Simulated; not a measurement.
Base system: BaTe in the rock salt structure (space group Fm-3m, No. 225; a = 7.064 Å). Axes: x, y, z lie along the cube axes.

Level of theory: PBE, without spin-orbit coupling.

Now apply this change: the cell is compressed by 1.00 % along z with no lateral relaxation; the atoms relax in the strained cell.

### Question
Predict the stress tensor and what it implies for the stiffness.

### Answer
Stress of the strained cell less that of the base (GPa, compression positive):
```
   0.10    0.00    0.00
   0.00    0.10    0.00
   0.00    0.00    0.71
```

Then −Δσ_ii/ε with ε = -0.0100 gives relaxed-ion elastic constants: C33 ≈ 71 GPa.

Stability against distortions was not tested.
